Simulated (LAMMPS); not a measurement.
Surface tension of liquid ZnSe over temperature.

All values are model results, not measurements: classical MD, pair style sw, file CdTeZnSeHgS0.sw; code LAMMPS.

```csv
T (K),surface tension,excess energy
1800,0.23 ± 0.02 N/m,0.51 J/m²
2070,0.181 ± 0.009 N/m,0.52 J/m²
2430,0.13 ± 0.01 N/m,0.67 J/m²
```

Caution: the real compound melts congruently only under the pressure of its own vapour and loses its more volatile element when open.

Caution (rows 1800; 2070): this liquid lies under the melting point of about 2190 K that CdTeZnSeHgS0.sw gives, so it is undercooled.

At 2430 K some atoms, mostly zinc, have evaporated from the film into the empty part of the box. Their energy probably adds to the excess energy, so its rise there should not be read as a property of the surface alone.

The ± values are statistical; the model's systematic error is not in them.
